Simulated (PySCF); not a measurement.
PySCF 2.14.0, MP2 (frozen core)/cc-pvdz: di-tert-butyl sulfide (CC(C)(C)SC(C)(C)C), 27 atoms. The geometry is a generated start, not checked to be a minimum at this level.

```
Property                                               Value
-------------------------------  ---------------------------
task                                                     mp2
basis                                                cc-pvdz
two-electron scheme              exact four-centre integrals
frozen core                                             true
mf.init_guess                                minao (default)
mf.DIIS                                      CDIIS (default)
mf.diis_space                                    8 (default)
mf.conv_tol                                  1e-09 (default)
basis functions (reference run)                          220
```

On 4 threads, 1 BLAS thread. Build: conda-forge: OpenMP (GNU), OpenBLAS with its own threads, libcint, Libxc. Each setting ran once; only counts and results are compared.

Values of mol.max_memory tried: 8000 MB, 4000 MB, 2000 MB, 1000 MB, 500 MB, 300 MB, 200 MB.

Task: Which of these memory settings still run, and by which path?

Result: It runs down to 200 MB, the lowest tried, with the same result. At 8000 MB: SCF integrals in memory, transformation in memory. From 2000 MB down: direct SCF, transformation through a file.

| mol.max_memory | path | peak memory |
|---|---|---|
| 8000 MB | SCF integrals in memory, transformation in memory | 3.4 GiB |
| 4000 MB | SCF integrals in memory, transformation in memory | 3.4 GiB |
| 2000 MB | direct SCF, transformation through a file | 1.8 GiB |
| 1000 MB | direct SCF, transformation through a file | 1.8 GiB |
| 500 MB | direct SCF, transformation through a file | 1.8 GiB |
| 300 MB | direct SCF, transformation through a file | 1.8 GiB |
| 200 MB | direct SCF, transformation through a file | 1.8 GiB |

Peak memory is the kernel's count for the largest process, libraries included and scratch files not. The peak passes the setting at 1000 MB, 500 MB, 300 MB, 200 MB: it is no hard cap. MP2's transformation through a file may take 2000 MB even at lower settings.
